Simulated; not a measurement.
System: wurtzite ZnTe (metastable phase). Method: RPBE (PAW).

Settings: plane-wave cutoff 520 eV, 12×12×6 k mesh (along the axes of the cell as run), Fermi–Dirac smearing 0.01 eV, scalar-relativistic PAW data made under PBE.

Shape and atoms are relaxed at each volume.

The direct gap at Γ against volume; x = 100 ln(V/30.762 Å³). One gap is withheld.

```tsv
V (Å³/atom)	x	gap (eV)
29.532	-4.08	1.234
30.147	-2.02	1.144
30.762	0.00	1.052
31.378	1.98	0.965
31.993	3.92	?
```

Task: Fit a straight line to the rows shown, give the volume deformation potential and predict the withheld gap.

Result: Means of the 4 rows: x̄ = -1.030, ȳ = 1.0988 eV. Σ(x − x̄)(y − ȳ) = -0.9080 and Σ(x − x̄)² = 20.404, so the slope is -0.0445 eV per unit of x, and dE_g/d ln V = -4.5 eV. At x = 3.92: 1.0988 + (-0.0445) × (3.92 − (-1.030)) = 0.879 eV. The run gives 0.886 eV, 0.007 eV above the line.

Spin–orbit coupling is not included; with these elements it can move the gap by several tenths of an eV or more.

The program is an electronic-structure code.
